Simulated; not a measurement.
Consider this model of amorphous C110H4 on bcc W (110). Atoms 1 to 48 are the crystal's; the lateral cell is the crystal's, and c was relaxed. No test for moments was run.

```
W24C55H2
1.0
    9.55287     0.00000     0.00000
    0.00000     9.00653     0.00000
    0.00000     0.00000    20.38492
W C H
48 110 4
Direct
  0.99693   0.98348   0.02429
  0.15453   0.24758   0.97439
  0.98124   0.47488   0.02409
  0.14562   0.72307   0.02247
  0.33027   0.95949   0.00607
  0.45349   0.22551   0.02741
  0.31599   0.49065   0.01975
  0.50811   0.70984   0.01076
  0.65601   0.99519   0.01824
  0.84829   0.22857   0.01565
  0.65316   0.45572   0.02310
  0.82707   0.73690   0.01519
  0.15409   0.98054   0.13211
  0.98922   0.23083   0.13065
  0.14881   0.48331   0.13200
  0.98323   0.73250   0.13108
  0.48806   0.97887   0.12596
  0.30866   0.23236   0.13320
  0.48256   0.47660   0.13018
  0.32236   0.73360   0.12661
  0.82118   0.98192   0.13023
  0.65583   0.22641   0.13198
  0.81460   0.47836   0.13058
  0.65332   0.73055   0.12852
  0.98742   0.98341   0.24445
  0.15233   0.23351   0.24037
  0.98403   0.48620   0.24065
  0.15380   0.73314   0.23899
  0.31873   0.98201   0.23732
  0.48455   0.23051   0.23969
  0.32002   0.48739   0.23874
  0.49023   0.73145   0.23589
  0.65598   0.98181   0.24200
  0.81878   0.22926   0.24403
  0.64875   0.48015   0.23955
  0.81700   0.73408   0.24036
  0.16465   0.99326   0.36379
  0.99817   0.25221   0.34768
  0.15650   0.49262   0.35871
  0.97871   0.72841   0.34814
  0.48072   0.96523   0.34287
  0.32321   0.25562   0.34574
  0.48525   0.49931   0.35217
  0.31685   0.73281   0.34235
  0.84382   0.98940   0.37007
  0.63164   0.21892   0.36179
  0.80381   0.47599   0.34783
  0.65510   0.73530   0.35795
  0.06120   0.86094   0.74806
  0.93190   0.18096   0.43748
  0.43412   0.67328   0.88009
  0.65764   0.14945   0.91881
  0.50809   0.43851   0.54193
  0.15097   0.01109   0.94126
  0.23605   0.24391   0.62758
  0.81036   0.47032   0.76663
  0.52476   0.73081   0.45933
  0.49478   0.23613   0.79874
  0.04165   0.03314   0.74390
  0.44914   0.37558   0.83239
  0.25097   0.64203   0.60950
  0.16459   0.90227   0.61769
  0.15864   0.49829   0.51937
  0.82542   0.32027   0.78644
  0.04027   0.98259   0.62543
  0.59757   0.39176   0.43131
  0.66329   0.72645   0.88877
  0.11730   0.30375   0.73905
  0.03408   0.58452   0.52263
  0.12442   0.23812   0.67235
  0.67708   0.07821   0.65632
  0.44388   0.65793   0.81083
  0.78660   0.70566   0.55034
  0.12991   0.57856   0.89115
  0.61627   0.98264   0.48109
  0.13852   0.32335   0.87505
  0.83099   0.79769   0.42464
  0.80681   0.97856   0.67144
  0.80335   0.85278   0.72447
  0.99757   0.04159   0.44079
  0.82107   0.69743   0.47762
  0.09731   0.59352   0.73129
  0.09619   0.17034   0.77907
  0.12819   0.45112   0.76729
  0.51528   0.71268   0.52652
  0.48256   0.41130   0.47338
  0.18170   0.85514   0.46404
  0.94185   0.78528   0.72674
  0.88277   0.91803   0.93765
  0.69583   0.64094   0.94551
  0.54634   0.05948   0.88752
  0.41106   0.40350   0.89727
  0.15252   0.76989   0.40813
  0.81438   0.46381   0.87962
  0.10753   0.74444   0.90963
  0.21344   0.44654   0.45870
  0.30841   0.36984   0.60363
  0.10995   0.99019   0.47791
  0.67450   0.19098   0.70946
  0.93528   0.58585   0.47160
  0.45938   0.14664   0.41140
  0.04005   0.10341   0.67296
  0.15127   0.75430   0.59644
  0.17232   0.73627   0.74055
  0.13524   0.52150   0.95599
  0.71739   0.81849   0.77554
  0.90706   0.91780   0.61729
  0.40781   0.84427   0.62093
  0.44253   0.32880   0.58400
  0.73573   0.70719   0.82826
  0.46965   0.50359   0.78961
  0.59167   0.08274   0.60216
  0.83415   0.53942   0.70249
  0.80441   0.20177   0.73806
  0.95999   0.63090   0.71300
  0.33798   0.07407   0.41207
  0.79591   0.51594   0.94559
  0.90264   0.08892   0.71089
  0.80745   0.17875   0.89800
  0.52371   0.79305   0.90698
  0.35831   0.30727   0.94700
  0.63744   0.22942   0.97772
  0.73953   0.35844   0.43529
  0.70438   0.08510   0.44781
  0.30598   0.96104   0.62712
  0.24198   0.50588   0.57950
  0.49971   0.94091   0.93244
  0.79009   0.21623   0.45572
  0.54552   0.44428   0.73571
  0.71052   0.61049   0.58820
  0.50159   0.84521   0.56683
  0.56109   0.28346   0.74071
  0.36711   0.69076   0.65323
  0.02750   0.70822   0.56746
  0.33168   0.11501   0.61799
  0.55307   0.58523   0.56927
  0.49015   0.07651   0.82428
  0.41964   0.95947   0.78522
  0.13656   0.46283   0.84016
  0.10751   0.18873   0.84481
  0.41621   0.55359   0.92326
  0.55713   0.87220   0.43626
  0.20507   0.85833   0.93204
  0.46454   0.17640   0.60004
  0.06005   0.09259   0.89798
  0.97152   0.79402   0.93963
  0.90338   0.78645   0.57971
  0.57812   0.97301   0.54766
  0.34817   0.40131   0.43998
  0.72961   0.55129   0.65549
  0.31608   0.74401   0.72408
  0.96665   0.52881   0.40885
  0.49487   0.59927   0.63989
  0.58742   0.52699   0.67948
  0.82794   0.31407   0.85657
  0.79935   0.56269   0.82481
  0.41348   0.80246   0.77437
  0.90890   0.06513   0.90929
  0.27879   0.83696   0.49111
  0.15796   0.06592   0.51297
  0.62713   0.88874   0.78188
  0.36081   0.01317   0.74591
```

The numbers are results of PBE, scalar-relativistic without spin-orbit coupling (plane waves to 420 eV, PAW), not measurements.

The film was packed at random, melted and quenched on the CHGNet potential while the crystal's atoms were held, annealed with the faces free, and all was then relaxed with DFT. The hot cell started wider than the set density and was brought back towards it in steps. It is the lowest in DFT energy of 8 quenches. It is a model cell: composition and starting density were chosen by hand. No dispersion term was used.

Neighbours within W-W 3.68 Å, W-C 2.62 Å, W-H 2.12 Å, C-C 1.76 Å, C-H 1.28 Å, H-H 0.90 Å count as bonded.

Q: Which bonds join crystal and film, and how many per nm² of interface (two interfaces a cell)?

A: W-C: 74 (43.0 per nm²).

Q: Give the coordination and bond lengths of the film's atoms.

A: 
The mean coordination of C comes out as 3.42 (71 with 3, 32 with 4, 7 with 5) and the mean coordination of H is 1.00 (4 with 1). The mean C-C bond is 1.453 Å (spread 0.053 Å, 149 counted) and the mean C-H bond is 1.087 Å (spread 0.006 Å, 4 counted). The bond angle at C comes out as mean 110.3°, spread 21.4°.
